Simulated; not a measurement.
Start from CdGa2Te4 (space group I-4, No. 82; a = 6.1049 Å, c = 11.7879 Å). Axes: x, y, z lie along a, b, c of the conventional cell.

All numbers come from plane-wave PAW DFT at the PBEsol level (unnamed code 420 eV), no SOC.

The change: a pure shear with ε_xz = ε_zx = 0.0080; the atoms relax in the strained cell.

**Question.** Predict the stress tensor and what it implies for the stiffness.

**Answer.** Stress of the strained cell less that of the base (GPa, compression positive):
```
   0.00    0.00   -0.41
   0.00   -0.01    0.00
  -0.41    0.00    0.00
```

Then −Δσ/γ with γ = 2ε = 0.0160 gives relaxed-ion elastic constants: C55 ≈ 25 GPa.

Whether these cells are dynamically stable was not tested.
